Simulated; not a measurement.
Take LaCuSeO (space group P4/nmm, No. 129; a = 4.0162 Å, c = 8.6367 Å) as the base. Axes: x, y, z lie along a, b, c of the conventional cell.

Structures relaxed with the program, PBEsol, PAW, cutoff 420 eV, without spin-orbit coupling.

Base:

Simulated powder pattern, Cu Kα1, λ = 1.54056 Å (kinematic, ideal powder, no thermal factors, no anomalous dispersion; the 14 strongest lines at most, above 2 %, up to 2θ = 90°):

```tsv
2θ (°)	I/Imax (%)	hkl
30.37	100	(102)
31.48	18	(110)
33.18	19	(111)
37.89	34	(112)
45.11	37	(200)
47.79	12	(104)
53.25	29	(114)
55.35	36	(212)
65.70	12	(220)
67.81	8.2	(214)
74.08	7.6	(302)
78.42	7.1	(312)
82.36	8.3	(206)
89.44	13	(314)
```

The change: the cell is stretched by 1.46 % along z with no lateral relaxation, atoms relaxed at fixed cell.

After the change:

Simulated powder pattern, Cu Kα1, λ = 1.54056 Å (kinematic, ideal powder, no thermal factors, no anomalous dispersion; the 14 strongest lines at most, above 2 %, up to 2θ = 90°):

| 2θ (°) | d (Å) | I/Imax (%) | hkl |
|---|---|---|---|
| 30.16 | 2.961 | 100 | (102) |
| 31.48 | 2.840 | 18 | (110) |
| 33.13 | 2.702 | 19 | (111) |
| 37.72 | 2.383 | 33 | (112) |
| 45.11 | 2.008 | 36 | (200) |
| 47.22 | 1.923 | 11 | (104) |
| 52.73 | 1.735 | 30 | (114) |
| 55.23 | 1.662 | 36 | (212) |
| 65.70 | 1.420 | 11 | (220) |
| 67.36 | 1.389 | 7.5 | (214) |
| 73.97 | 1.280 | 7.5 | (302) |
| 78.32 | 1.220 | 6.7 | (312) |
| 81.41 | 1.181 | 7.9 | (206) |
| 89.02 | 1.099 | 13 | (314) |

The indices refer to the base's conventional cell; one index is shown for lines that coincide.

The cells carry an imposed strain or load. Whether these cells are dynamically stable was not tested. No Hubbard U is applied. The final runs are not spin-polarised.
